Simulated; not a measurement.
Take HgS (space group P3_221, No. 154; a = 4.4667 Å, c = 9.7591 Å; made of chains) as the base. Axes: x lies along a and z along c of the hexagonal cell.

Computed with PBE/PAW, no SOC, earlier PAW set.

Base values:

* **Shortest interatomic distance**: 2.373 Å

The change: strain tensor (xx, yy, zz, yz, xz, xy) = (+0.72, +0.69, +1.71, +0.53, −0.09, −0.81) %; the atoms relax in the strained cell.

Task: What does the calculation give for the shortest interatomic distance, largest internal atomic displacement and energy relative to the base after the change?

Result: The shortest interatomic distance falls by 0.004 Å (2.373 Å → 2.369 Å); the largest internal atomic displacement is 0.064 Å; the energy increases by 1.1 meV/atom.

Whether these cells are dynamically stable was not tested. No dispersion term is included, though the crystal is made of layers, chains or molecules, so its spacings can come out too wide.
